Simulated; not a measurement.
Base system: TaAs (space group I4_1md, No. 109; a = 3.4419 Å, c = 11.7123 Å).

The other end (x = 1) is TaN (space group I4_1md, No. 109; a hypothetical phase, not in the database extracts checked): 10.77 Å³/atom, gap 0.79 eV; this end may not be an ambient phase.

The values are results of r2SCAN, no spin-orbit coupling, not measurements.

Before the change:

Band gap: zero

Perturbation: a fraction x = 0.667 of the As sites is given to N, ordered in a cell of 12 atoms (starting symmetry P1) and fully relaxed.

Tabulated Pauling electronegativity and covalent radius: As 2.18, 1.19 Å; N 3.04, 0.71 Å.

Starting cell:

```
CELL_PARAMETERS angstrom
      3.12365     3.12365     0.00000
     -1.56183     1.56183     5.31465
      3.12365    -6.24730     0.00000
ATOMIC_POSITIONS crystal
  Ta 0.33309 0.99855 0.66618
  Ta 0.66643 0.99855 0.33285
  Ta 0.99976 0.99855 0.99952
  Ta 0.24976 0.49855 0.99952
  Ta 0.58309 0.49855 0.66618
  Ta 0.91643 0.49855 0.33285
  N  0.13891 0.83345 0.27782
  N  0.47224 0.83345 0.94448
  As 0.80557 0.83345 0.61115
  N  0.38891 0.33345 0.27782
  As 0.72224 0.33345 0.94448
  N  0.05557 0.33345 0.61115
```

Problem. Estimate the effect on the band gap, deviation of the volume from the linear and gap character.

Solution. The band gap goes from zero to 0.23 eV; the deviation of the volume from the linear (Vegard-type) interpolation is +2.7 %; the gap character (in this cell's own zone, which can be folded) amounts to indirect. The alloy cell was run on an 8 × 6 × 6 k-mesh, and band edges between mesh points could make its gap somewhat smaller.

Each cell is one ordered arrangement of few atoms, which overstates ordering effects compared with a random alloy. With Ta present, leaving out spin-orbit coupling can change the band edges. No phonon test of stability was made. The final runs are not spin-polarised. The zero or small gap of Ta3AsN2 and TaAs can change with the level of theory.
